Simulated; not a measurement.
Most stable of the computed structures of the (001) surface of zinc-blende InAs against the chemical potentials. Δμ(H) counts from half an H2 molecule at 0 K; Δμ(In) runs from -0.48 eV (As-rich) to 0 (In-rich), a span set by the bulk's formation energy. Candidates: β2(2x4): two As dimers on top, one in the trench; c(4x4): three mixed In-As ad-dimers on a full As plane; (2x2) full plane of buckled As dimers; β2(4x2): two In dimers on top, one in the trench; (2x4) single As dimer on a full In plane; α(2x4): two As dimers and two In-In bonds; β(2x4): three As dimers; (2x2) As dimers with two H each; (2x2) As dimers with one H each. Reservoirs: In: tetragonal indium, As: rhombohedral As. These are constructed structures in small cells; real faces may alloy, dewet or reconstruct in larger ones, and not all known structures of the face are among them. Slabs of about 14 Å, Fermi-Dirac smearing of 0.025 eV. Bottom of the slabs: anion dimers, one H a dimer. Relaxed from the named starts with such symmetry as they have, on meshes of like density; energies extrapolated to zero smearing; spin only where a row says so; no spin-orbit coupling, no U. Brackets mark spin-polarised runs, whose order is one that fits the cell.

The numbers are results of PBE (plane waves to 420 eV, PAW), not measurements.

```csv
Δμ(H) (eV),Δμ(In) = -0.48 eV,Δμ(In) = -0.36 eV,Δμ(In) = -0.24 eV,Δμ(In) = -0.12 eV,Δμ(In) = 0.00 eV
-2.0,c(4x4): three mixed In-As ad-dimers on a full As plane,c(4x4): three mixed In-As ad-dimers on a full As plane,"β2(2x4): two As dimers on top, one in the trench",(2x4) single As dimer on a full In plane,(2x4) single As dimer on a full In plane
-1.5,c(4x4): three mixed In-As ad-dimers on a full As plane,c(4x4): three mixed In-As ad-dimers on a full As plane,"β2(2x4): two As dimers on top, one in the trench",(2x4) single As dimer on a full In plane,(2x4) single As dimer on a full In plane
-1.0,c(4x4): three mixed In-As ad-dimers on a full As plane,c(4x4): three mixed In-As ad-dimers on a full As plane,"β2(2x4): two As dimers on top, one in the trench",(2x4) single As dimer on a full In plane,(2x4) single As dimer on a full In plane
-0.5,c(4x4): three mixed In-As ad-dimers on a full As plane,c(4x4): three mixed In-As ad-dimers on a full As plane,"β2(2x4): two As dimers on top, one in the trench",(2x4) single As dimer on a full In plane,(2x4) single As dimer on a full In plane
0.0,(2x2) As dimers with one H each,(2x2) As dimers with one H each,(2x2) As dimers with one H each,(2x2) As dimers with one H each,(2x4) single As dimer on a full In plane
```
